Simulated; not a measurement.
Starting geometry of a relaxation of a model of amorphous Hf18O38Sn, as a machine-learned potential (CHGNet) left it. It is a model cell: composition and starting density were chosen by hand, and all elements were melted together.

```
CELL_PARAMETERS angstrom
      9.04474     0.00000     0.00000
      0.00000     9.04474     0.00000
      0.00000     0.00000     9.04474
ATOMIC_POSITIONS crystal
  Hf 0.01502 0.18752 0.77686
  Hf 0.64445 0.50672 0.86235
  Hf 0.70832 0.69574 0.17514
  Hf 0.52834 0.91201 0.45866
  Hf 0.95640 0.03729 0.17482
  Hf 0.89634 0.44955 0.48207
  Hf 0.28144 0.92913 0.72277
  Hf 0.60325 0.26454 0.20588
  Hf 0.38538 0.96685 0.13110
  Hf 0.33816 0.36632 0.75950
  Hf 0.88855 0.86815 0.56567
  Hf 0.18999 0.77265 0.40202
  Hf 0.67674 0.18953 0.62818
  Hf 0.25781 0.21339 0.37149
  Hf 0.65037 0.93581 0.89872
  Hf 0.98946 0.61882 0.79926
  Hf 0.49859 0.54517 0.47432
  Hf 0.93526 0.39576 0.12026
  O  0.66048 0.36391 0.45272
  O  0.40259 0.91470 0.91791
  O  0.04669 0.99109 0.66372
  O  0.81465 0.89540 0.08103
  O  0.82786 0.78896 0.75947
  O  0.55775 0.29427 0.77939
  O  0.87159 0.57773 0.98410
  O  0.15914 0.75951 0.79922
  O  0.57282 0.08999 0.05581
  O  0.10463 0.41264 0.75793
  O  0.37247 0.31669 0.20951
  O  0.29144 0.56880 0.37386
  O  0.98681 0.19681 0.00011
  O  0.26303 0.77499 0.18791
  O  0.06040 0.33550 0.35937
  O  0.54915 0.53887 0.22875
  O  0.85026 0.53971 0.27755
  O  0.65919 0.71502 0.45982
  O  0.78841 0.08650 0.79767
  O  0.70572 0.37248 0.03886
  O  0.24419 0.15449 0.78554
  O  0.01048 0.65624 0.53438
  O  0.12403 0.49071 0.07647
  O  0.54396 0.84241 0.23648
  O  0.89332 0.25215 0.59649
  O  0.52672 0.99462 0.67895
  O  0.99380 0.88964 0.35121
  O  0.48000 0.10060 0.33015
  O  0.40829 0.48156 0.94409
  O  0.18908 0.06932 0.18937
  O  0.36938 0.76889 0.55128
  O  0.73314 0.00751 0.49024
  O  0.35622 0.32959 0.53645
  O  0.49132 0.54341 0.69027
  O  0.27152 0.99385 0.47594
  O  0.80792 0.49990 0.70000
  O  0.61844 0.71050 0.96733
  O  0.82346 0.19861 0.23917
  Sn 0.32738 0.53633 0.14602
```

Calculation: PBE, scalar-relativistic without spin-orbit coupling (plane waves to 420 eV, PAW). Sampling: the zone centre alone; Fermi-Dirac width 0.02 eV; no spin polarisation. The cell may change its shape at fixed volume.

Bonds are counted up to Hf-Hf 3.34 Å, Hf-O 2.88 Å, Hf-Sn 3.20 Å, O-O 1.58 Å, O-Sn 2.46 Å, Sn-Sn 3.06 Å. Two cations that share two anions don't count as bonded, nor two that share one unless they lie closer than Hf-Hf 3.25 Å, Hf-Sn 3.11 Å, Sn-Sn 2.97 Å.

Question: What does the relaxation do?

Answer: The energy falls by 17 meV/atom in 24 steps, and the largest force component goes from 0.61 to 0.018 eV/Å. Self-consistency was reached. Stress components of up to 3.7 GPa stay. Mean coordination at one set of cut-offs (metal atoms count anions alone where O, N, F or Cl are present): Hf 6.39 to 6.33, O 3.18 to 3.16, Sn 6.00 to 6.00.

Question: Which 6 atoms move most, and how (Å, apart from the cell's own change and a common shift)?

Answer: 
```csv
atom,dx,dy,dz
Hf16,0.40,-0.33,0.52
O23,-0.64,0.06,-0.12
O46,0.27,0.38,0.40
O19,0.16,0.32,0.35
O54,0.36,0.17,0.23
Hf9,-0.18,-0.25,-0.27
```
